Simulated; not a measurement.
Start from K₃Sb (space group P6_3/mmc, No. 194; a = 6.015 Å, c = 10.677 Å). Axes: x lies along a and z along c of the hexagonal cell.

All numbers come from PBEsol (PAW; 420 eV plane waves; no spin-orbit coupling).

It is then changed as follows: the cell is compressed by 2.25 % along x with no lateral relaxation; the atoms relax in the strained cell.

### Question
Predict the stress tensor and what it implies for the stiffness.

### Answer
Stress of the strained cell less that of the base (GPa, compression positive):
```
   0.61    0.00    0.00
   0.00    0.28    0.00
   0.00    0.00    0.10
```

Then −Δσ_ii/ε with ε = -0.0225 gives secant stiffness values (nonlinear terms included at this strain): C11 ≈ 27 GPa and C12 ≈ 12 GPa.

No phonon test of stability was made.
